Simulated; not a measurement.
Consider a 20-atom cell of (Ga,Sc)2O3 started in the beta-gallia structure, site fractions Ga 0.250, Sc 0.750, short-range order -0.17 in the first shell of the mixed sites (0 is random, a negative value favours unlike neighbours), space group P1 at the end. Its start:

```xyz
20
Lattice="0.0034 -6.4903 -0.0126 6.5101 -1.6259 -0.0300 -1.4937 3.2575 6.0557" Properties=species:S:1:pos:R:3 pbc="T T T"
Ga     3.4014     0.0911     4.2112
Sc     3.4270    -3.2011     4.0902
Sc     1.5975    -4.8819     1.9152
Sc     1.6568    -1.6097     1.9003
Sc     4.9909    -4.8718     1.2131
Ga     5.0289    -1.6564     1.2156
Sc     0.0041     0.0251     4.7748
Sc    -0.0406    -3.2496     4.7926
O     -1.1623     1.6233     4.4558
O     -1.0612    -1.5978     4.5062
O      6.0310    -6.5722     1.4810
O      6.0622    -3.2009     1.5156
O      3.6028    -4.8882     2.6985
O      3.6716    -1.7108     2.5229
O      1.5382    -0.0038     3.4301
O      1.4082    -3.2424     3.3818
O      1.9730    -6.4733     0.6353
O      1.8838    -3.2616     0.6442
O      3.1032     1.6110     5.4370
O      3.0814    -1.5157     5.3094
```

Values marked by level come from PBE (plane waves to 420 eV, PAW); HSE06 (plane waves to 420 eV, PAW). Geometries and values that name no level are of the first. No spin–orbit coupling; PBE gaps are too small against experiment. Its k-point mesh 4×4×4, Fermi–Dirac width 0.01 eV. HSE06 ran on meshes of its own (3×3×3); its edges and gaps are taken over the mesh and over extra points off it, mostly where PBE has its edges.

Task: Predict the alloy's volume, bond lengths and gap.

Result: 
* **volume per atom**: 12.69 Å³
* **O–Sc bonds**: 2.079 Å on average, from 1.947 to 2.246 (30)
* **Ga–O bonds**: 1.952 Å on average, from 1.878 to 2.121 (9)
* **PBE gap over the mesh and listed points off it**: 3.69 eV
* **HSE06 gap (3×3×3 mesh)**: 5.32 eV
